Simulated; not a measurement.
A structure of (Ru,W) alloy cell RuW7 (hexagonal close-packed start) off equilibrium:

```xyz
16
Lattice="0.0005 -4.8927 -4.6467 -0.0005 4.8927 -4.6467 5.6748 -0.0005 4.6467" Properties=species:S:1:pos:R:3 pbc="T T T"
W      1.4158    -0.8543    -3.4493
W      5.6806     1.5876     1.1326
W      5.6810    -3.3051     1.1907
W      4.2402    -0.8175     1.0565
W      2.8586     1.6279    -3.5099
W      2.8590    -3.2648    -3.4601
W      1.4153     4.0384    -3.5207
W      4.2402    -0.8175    -3.3798
Ru     2.7957    -1.6485    -1.1617
W      1.5009     0.8305    -1.1617
W      1.3934     0.8420    -5.8083
W     -0.0552     3.2960    -5.8083
Ru     4.2176     0.8261    -1.1617
W      4.2950    -4.0497    -1.1617
W      2.8626     3.3120    -1.1617
W     -0.0025    -1.6074    -5.8083
```

All values below come from PBE (plane waves to 420 eV, PAW). No spin–orbit coupling; the runs are not spin-polarised. Its k-point mesh 6×6×6, Fermi–Dirac width 0.05 eV.

Problem. What forces act on the atoms (eV/Å, in the order given), and what is the pressure?

Solution. 
| atom | Fx | Fy | Fz |
|---|---|---|---|
| W1 | -0.219 | -0.129 | 0.160 |
| W2 | 0.103 | -0.026 | -0.312 |
| W3 | 0.103 | -0.026 | 0.312 |
| W4 | 0.089 | -0.053 | -0.557 |
| W5 | -0.288 | -0.069 | -0.035 |
| W6 | -0.288 | -0.069 | 0.035 |
| W7 | -0.219 | -0.129 | -0.160 |
| W8 | 0.089 | -0.053 | 0.557 |
| Ru9 | 0.276 | 0.209 | 0.000 |
| W10 | 0.529 | -0.179 | 0.000 |
| W11 | -0.528 | 0.426 | 0.000 |
| W12 | 0.367 | -0.246 | 0.000 |
| Ru13 | 0.105 | -0.362 | 0.000 |
| W14 | 0.105 | 0.578 | 0.000 |
| W15 | -0.072 | -0.075 | 0.000 |
| W16 | -0.152 | 0.204 | 0.000 |

Pressure: -1.13 GPa.
